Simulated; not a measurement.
Starting structure for a constructed model of the (0001) surface of hcp Co, ferromagnetic, p(2x2) layer of Bi, one a cell, on the site that continues the host's stacking (bottom of the slab: a bare face, its two planes held).

```
CELL_PARAMETERS angstrom
      4.98583     0.00000     0.00000
     -2.49292     4.31786     0.00000
      0.00000     0.00000    29.00000
ATOMIC_POSITIONS crystal
  Co 0.33333 0.16667 0.28357
  Co 0.33333 0.66667 0.28357
  Co 0.83333 0.16667 0.28357
  Co 0.83333 0.66667 0.28357
  Co 0.16667 0.33333 0.35310
  Co 0.16667 0.83333 0.35310
  Co 0.66667 0.33333 0.35310
  Co 0.66667 0.83333 0.35310
  Co 0.33333 0.16667 0.42262
  Co 0.33333 0.66667 0.42262
  Co 0.83333 0.16667 0.42262
  Co 0.83333 0.66667 0.42262
  Co 0.16667 0.33333 0.49215
  Co 0.16667 0.83333 0.49215
  Co 0.66667 0.33333 0.49215
  Co 0.66667 0.83333 0.49215
  Co 0.33333 0.16667 0.56168
  Co 0.33333 0.66667 0.56168
  Co 0.83333 0.16667 0.56168
  Co 0.83333 0.66667 0.56168
  Co 0.16667 0.33333 0.63121
  Co 0.16667 0.83333 0.63121
  Co 0.66667 0.33333 0.63121
  Co 0.66667 0.83333 0.63121
  Bi 0.33333 0.16667 0.71643
```

The numbers are results of PBE (plane waves to 420 eV, PAW), not measurements.

Model: 25-atom slab, 12.6 Å thick at the start with caps and adatoms (thin: gaps and levels are the slab's own), 9x9x1 mesh, Fermi-Dirac 0.1 eV, dipole correction, 8 atoms held, the rest relaxed; held to the start's symmetry, so lower structures may exist; spin-polarised, no spin-orbit, no U. Held atoms (counted from 1): 1, 2, 3, 4, 5, 6, 7, 8.

Task: Which atoms move most when this structure relaxes, how far, and what energy is gained?

Result: the energy falls by 0.42 eV. It is one candidate, not shown to be the stable structure of the face. Moves over a fifth of the largest (Å, atoms counted from 1):

| atom | Δx | Δy | Δz |
|---|---|---|---|
| Bi25 | 0.00 | 0.00 | -0.35 |

Path of the relaxation:

| step | E − E_final (eV) | largest force component (eV/Å) |
|---|---|---|
| 1 | 0.417 | 1.958 |
| 2 | 0.097 | 0.851 |
| 3 | 0.038 | 0.831 |
| 4 | 0.003 | 0.144 |
| 5 | 0.000 | 0.021 |
| 6 | 0.000 | 0.007 |
